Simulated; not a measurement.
The parent structure is MgSe in the rock salt structure (space group Fm-3m, No. 225; a = 5.450 Å).

Modification: cell and atoms relaxed at a pressure of 45 GPa.

Levels (PAW): PBEsol (420 eV, no spin-orbit coupling); PBEsol+SOC (420 eV, spin-orbit coupling included).

The geometry is relaxed with PBEsol.

| Property | Result |
|---|---|
| PBEsol pressure | 44.99 GPa |
| PBEsol lowest conduction level above the VBM at special points | X 2.29 eV; U 3.09 eV; K 3.09 eV; L 4.07 eV |
| PBEsol electron mass | 0.57 mₑ along k, 0.24 mₑ across (at X) |

**Question.** What does PBEsol+SOC give at this geometry for the pressure, lowest conduction level above the VBM at special points and electron mass?

**Answer.** The pressure hardly moves (44.99 GPa against 44.98 GPa); the lowest conduction level above the VBM at special points changes from X 2.29 eV; U 3.09 eV; K 3.09 eV; L 4.07 eV to X 2.13 eV; U 2.93 eV; K 2.93 eV; L 3.91 eV; the electron mass stays 0.57 mₑ along k, 0.24 mₑ across (at X). The threefold valence maximum splits by Δso ≈ 0.49 eV.

Single points use the geometry relaxed with PBEsol. The spin-orbit shifts are approximate. The levels and masses belong to the bands next to the band gap. Load acts through the strain it causes; cell and atoms are relaxed under it. Masses are band curvatures over ±0.01 Å⁻¹ around the edge. Along k means along the line from Γ to the band edge. No phonon test of stability was made. Competing high-pressure phases were not computed.
